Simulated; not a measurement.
Sb2Te3: alloy series

Consider Sb$_{2}$Te$_{3}$ in the Bi2Te3 type structure (space group R-3m, No. 166; a = 4.2761 Å, c = 29.8248 Å (hexagonal axes)).

The other end (x = 1) is Bi₂Te₃ (space group R-3m, No. 166): 33.66 Å³/atom, gap 0.26 eV.

Bi replaces a fraction x of Sb; each row is one arrangement (x, atoms in the cell, starting space group or random), fully relaxed.

All numbers come from Kohn–Sham DFT with the PBE-D3(BJ) functional, run with PAW and 420 eV plane waves, without spin-orbit coupling.

Notes on the quantities. band gap: uncertain: the edges found look like a band crossing or inverted bands; the base alone.

| change | band gap | volume per atom |
|---|---|---|
| base | 0.09 eV | 31.49 Å³ |
| x(Bi) = 0.25, 10 atoms, Cm | zero | 32.03 Å³ |
| x(Bi) = 0.5, 5 atoms, R3m | 0.09 eV | 32.56 Å³ |
| x(Bi) = 0.5, 10 atoms, R-3m | 0.09 eV | 32.57 Å³ |
| x(Bi) = 0.75, 10 atoms, R3m | 0.18 eV | 33.11 Å³ |

These are small ordered cells, not random alloys; other orderings at the same x differ. With Bi, Sb and Te present, leaving out spin-orbit coupling can change the band edges. Stability against distortions was not tested. All final runs are without spin polarisation. Gaps under 0.05 eV, about the width of the smearing, are given as zero. A zero or small gap of BiSb3Te6, Sb2Te3, Bi2Te3 and BiSbTe3 can be the functional's error rather than a property of the material.
